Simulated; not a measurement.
Start from CdSe in the zinc blende structure (space group F-43m, No. 216; a = 6.196 Å).

(Cell as relaxed with PBE.)

Levels (PAW): PBE (420 eV, no spin-orbit coupling); r2SCAN (500 eV, without spin-orbit coupling).

Each level relaxes its own structure.

```tsv
base	PBE	r2SCAN
volume per atom	29.74 Å³	28.84 Å³
lattice parameter a	619.6 pm	613.3 pm
band gap	0.49 eV	1.04 eV
```

The change: a fraction x = 0.25 of the Se sites is given to Br, ordered in a cell of 8 atoms (starting symmetry P-43m) and fully relaxed.

| quantity | PBE | r2SCAN |
|---|---|---|
| shortest interatomic distance | 270.0 pm | 267.2 pm |
| mixing energy (to 0.01 eV only: unlike meshes or grids) (against an end that may be hypothetical) | +0.01 eV/atom | +0.02 eV/atom |
| deviation of the volume from the linear (Vegard-type) interpolation | -0.7 % | -0.7 % |
| band gap | zero | zero |

PBE's shortest interatomic distance lies 2.8 pm above r2SCAN's (1.0 %); the two agree on the deviation of the volume from the linear and band gap. Neither level is exact; r2SCAN is the comparison here, not a measurement.

These are small ordered cells, not random alloys; other orderings at the same x differ. No phonon test of stability was made. All final runs are without spin polarisation. An odd electron count without spin: Cd4Se3Br and CdBr.
